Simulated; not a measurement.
## Sr2CrOsO6, pressure series

Consider Sr$_{2}$CrOsO$_{6}$ (space group R-3, No. 148; a = 5.4807 Å, c = 13.3235 Å (hexagonal axes); compensated ferrimagnet: Cr and Os moments antiparallel, total moment near zero).

Cell and atoms are relaxed at each pressure.

All numbers come from PBEsol, no spin-orbit coupling.

```
variant           smallest direct gap  largest site moment  width of the top valence band  band gap     density
----------------  -------------------  -------------------  -----------------------------  --------  ----------
base                          0.39 eV              1.86 μB                        1.85 eV   0.17 eV  7.38 g/cm³
pressure −2 GPa               0.37 eV              1.88 μB                        1.82 eV   0.19 eV  7.30 g/cm³
pressure −1 GPa               0.38 eV              1.87 μB                        1.84 eV   0.18 eV  7.34 g/cm³
pressure 0.3 GPa              0.39 eV              1.86 μB                        1.86 eV   0.17 eV  7.39 g/cm³
pressure 0.7 GPa              0.39 eV              1.85 μB                        1.86 eV   0.17 eV  7.41 g/cm³
pressure 1.5 GPa              0.40 eV              1.84 μB                        1.87 eV   0.16 eV  7.44 g/cm³
pressure 3 GPa                0.41 eV              1.83 μB                        1.89 eV   0.15 eV  7.49 g/cm³
pressure 5 GPa                0.41 eV              1.80 μB                        1.92 eV   0.14 eV  7.57 g/cm³
pressure 7.5 GPa              0.42 eV              1.78 μB                        1.95 eV   0.12 eV  7.66 g/cm³
pressure 10 GPa               0.43 eV              1.75 μB                        1.99 eV   0.10 eV  7.74 g/cm³
```

The magnetic state is the one reached from the starting moments; the real material's order can differ, and small cells can't hold many antiferromagnetic ones. With Os present, leaving out spin-orbit coupling can change the band edges. Load acts through the strain it causes; cell and atoms are relaxed under it. Whether these cells are dynamically stable was not tested. No other phases were tried under pressure. The base's relaxation started from 4 μB on Cr and none on Os, and settled at 1.86 μB on Cr and −1.03 μB on Os. No Hubbard U is applied. Where the two band edges lie in opposite spin channels, the gap is a spin-flip gap. A zero or small gap of Sr2CrOsO6 can be the functional's error rather than a property of the material.
